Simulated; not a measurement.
Start of a relaxation of (Ga,Zn)(N,O) alloy cell GaZn3NO3 (wurtzite start), prepared with a machine-learned potential:

```yaml
crystal:
  lattice:
    - [6.60919, -0.01042, -0.00006]
    - [-3.31362, 5.73284, -0.00105]
    - [-0.00011, -0.00203, 10.58140]
  atoms:
    - { symbol: Zn, position: [0.16379, 0.32331, 0.98909] }
    - { symbol: Zn, position: [0.16007, 0.32426, 0.47098] }
    - { symbol: Ga, position: [0.16726, 0.83724, 0.00220] }
    - { symbol: Zn, position: [0.17222, 0.84407, 0.48981] }
    - { symbol: Zn, position: [0.66131, 0.32792, 0.99297] }
    - { symbol: Zn, position: [0.66374, 0.32358, 0.50505] }
    - { symbol: Ga, position: [0.66931, 0.83386, 0.99890] }
    - { symbol: Zn, position: [0.67612, 0.85057, 0.49897] }
    - { symbol: Zn, position: [0.34266, 0.17538, 0.25946] }
    - { symbol: Zn, position: [0.34212, 0.17149, 0.73163] }
    - { symbol: Zn, position: [0.33042, 0.65726, 0.25004] }
    - { symbol: Ga, position: [0.34358, 0.67385, 0.74214] }
    - { symbol: Zn, position: [0.83193, 0.17303, 0.25499] }
    - { symbol: Ga, position: [0.81742, 0.16100, 0.74259] }
    - { symbol: Zn, position: [0.82696, 0.65669, 0.25551] }
    - { symbol: Zn, position: [0.82666, 0.66255, 0.73140] }
    - { symbol: O, position: [0.16753, 0.33317, 0.17573] }
    - { symbol: O, position: [0.16035, 0.34184, 0.75144] }
    - { symbol: O, position: [0.16536, 0.82821, 0.17782] }
    - { symbol: O, position: [0.17367, 0.82107, 0.69930] }
    - { symbol: O, position: [0.66715, 0.33599, 0.17790] }
    - { symbol: N, position: [0.67635, 0.33234, 0.70285] }
    - { symbol: O, position: [0.66382, 0.82801, 0.17425] }
    - { symbol: N, position: [0.66160, 0.83615, 0.70152] }
    - { symbol: N, position: [0.33705, 0.17226, 0.44318] }
    - { symbol: O, position: [0.32364, 0.14180, 0.94196] }
    - { symbol: O, position: [0.33501, 0.66985, 0.43559] }
    - { symbol: O, position: [0.34319, 0.69083, 0.94286] }
    - { symbol: N, position: [0.83275, 0.17223, 0.43668] }
    - { symbol: O, position: [0.81767, 0.14350, 0.93983] }
    - { symbol: O, position: [0.83441, 0.67087, 0.43915] }
    - { symbol: O, position: [0.84487, 0.68585, 0.95220] }
```

All values below come from PBE (plane waves to 420 eV, PAW). No spin–orbit coupling. Its k-point mesh 4×4×2, Fermi–Dirac width 0.01 eV.

Held fixed: nothing of the cell; free forces relaxed under 0.03 eV/Å.

Task: What does it relax into, and how much energy is released?

Result: The energy falls by 0.154 eV, and the end has space group P1.

```yaml
crystal:
  lattice:
    - [6.57629, -0.02574, -0.00379]
    - [-3.31041, 5.73246, 0.00032]
    - [-0.00608, -0.00294, 10.55413]
  atoms:
    - { symbol: Zn, position: [0.16513, 0.32522, 0.99886] }
    - { symbol: Zn, position: [0.15862, 0.31856, 0.47915] }
    - { symbol: Ga, position: [0.16653, 0.83811, 0.00360] }
    - { symbol: Zn, position: [0.17163, 0.84392, 0.48718] }
    - { symbol: Zn, position: [0.66174, 0.32956, 0.99254] }
    - { symbol: Zn, position: [0.66674, 0.32517, 0.50544] }
    - { symbol: Ga, position: [0.67000, 0.83598, 0.99897] }
    - { symbol: Zn, position: [0.67528, 0.84643, 0.49903] }
    - { symbol: Zn, position: [0.34440, 0.17973, 0.26236] }
    - { symbol: Zn, position: [0.34206, 0.16696, 0.73316] }
    - { symbol: Zn, position: [0.33266, 0.66212, 0.25490] }
    - { symbol: Ga, position: [0.34023, 0.67225, 0.73966] }
    - { symbol: Zn, position: [0.83456, 0.17784, 0.25937] }
    - { symbol: Ga, position: [0.82086, 0.16125, 0.74048] }
    - { symbol: Zn, position: [0.82738, 0.65833, 0.25393] }
    - { symbol: Zn, position: [0.82148, 0.65967, 0.73375] }
    - { symbol: O, position: [0.17024, 0.33762, 0.18147] }
    - { symbol: O, position: [0.16116, 0.34142, 0.71870] }
    - { symbol: O, position: [0.16852, 0.83137, 0.17966] }
    - { symbol: O, position: [0.16977, 0.82038, 0.69860] }
    - { symbol: O, position: [0.66785, 0.33605, 0.17762] }
    - { symbol: N, position: [0.67554, 0.33227, 0.70360] }
    - { symbol: O, position: [0.66443, 0.83208, 0.17531] }
    - { symbol: N, position: [0.66370, 0.83601, 0.69906] }
    - { symbol: N, position: [0.33982, 0.17132, 0.44568] }
    - { symbol: O, position: [0.31907, 0.14504, 0.94081] }
    - { symbol: O, position: [0.33188, 0.66461, 0.44006] }
    - { symbol: O, position: [0.33850, 0.68382, 0.93951] }
    - { symbol: N, position: [0.82968, 0.16772, 0.44085] }
    - { symbol: O, position: [0.82546, 0.14819, 0.93727] }
    - { symbol: O, position: [0.83226, 0.66654, 0.43755] }
    - { symbol: O, position: [0.84282, 0.68446, 0.94987] }
```
